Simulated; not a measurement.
(In,Cd)(P,S): Cd3InPS3

A 16-atom cell of (In,Cd)(P,S) started in the zinc blende structure, site fractions In 0.250, Cd 0.750, P 0.250, S 0.750, short-range order -0.11 among the nearest mixed sites (0 is random, a negative value favours unlike neighbours), space group P1 at the end.

The mixing enthalpy is taken against the end members in the zinc blende type (which need not be the stable form of CdS), relaxed in the same cell and mesh.

Methods: PBE (plane waves to 420 eV, PAW); HSE06 (plane waves to 420 eV, PAW). Geometries and values that name no level are of the first. Spin–orbit coupling is left out; PBE gaps are too small against experiment. Its k-point mesh 4×4×4, Fermi–Dirac width 0.01 eV. HSE06 ran on meshes of its own (3×3×3); its edges and gaps are taken over the mesh and over extra points off it, mostly where PBE has its edges.

volume per atom: 26.54 Å³
Cd–S bonds (within 1.22 times the sum of covalent radii): 2.638 Å on average, from 2.533 to 2.725 (17)
In–S bonds (within 1.22 times the sum of covalent radii): 2.581 Å on average, from 2.507 to 2.666 (7)
Cd–P bonds (within 1.22 times the sum of covalent radii): 2.483 Å on average, from 2.461 to 2.513 (7)
In–P bonds (within 1.22 times the sum of covalent radii): 2.487 Å on average, from 2.487 to 2.487 (1)
mixing enthalpy per site of the first mixed sublattice: 163 meV
departure of the mean lattice parameter from Vegard's line: +0.6 %
PBE gap over the mesh and listed points off it: 0.07 eV
HSE06 gap (3×3×3 mesh): 0.24 eV
gap bowing from this cell (PBE): 4.4 eV (not to be compared with the HSE06 value: PBE all but closes this cell's gap, and its band edges may be inverted)
gap bowing from this cell (HSE06): 8.5 eV

```yaml
crystal:
  lattice:
    - [0.00981, 6.00143, 5.93869]
    - [5.96633, 0.02494, 5.92359]
    - [5.99097, 6.01099, 0.00028]
  atoms:
    - { symbol: In, position: [0.01648, 0.97368, 0.01034] }
    - { symbol: Cd, position: [0.00943, 0.97898, 0.50027] }
    - { symbol: Cd, position: [0.00060, 0.51387, 0.98768] }
    - { symbol: Cd, position: [0.00799, 0.51938, 0.49170] }
    - { symbol: Cd, position: [0.49714, 0.99358, 0.00028] }
    - { symbol: In, position: [0.50278, 0.99631, 0.50515] }
    - { symbol: Cd, position: [0.48496, 0.51930, 0.00292] }
    - { symbol: Cd, position: [0.48045, 0.51650, 0.49533] }
    - { symbol: S, position: [0.12067, 0.12734, 0.12045] }
    - { symbol: S, position: [0.12943, 0.12253, 0.62958] }
    - { symbol: P, position: [0.12219, 0.61174, 0.13082] }
    - { symbol: P, position: [0.12301, 0.62058, 0.63100] }
    - { symbol: S, position: [0.63003, 0.12269, 0.12820] }
    - { symbol: S, position: [0.62404, 0.12771, 0.61991] }
    - { symbol: S, position: [0.62716, 0.62469, 0.12436] }
    - { symbol: S, position: [0.62365, 0.63113, 0.62201] }
```
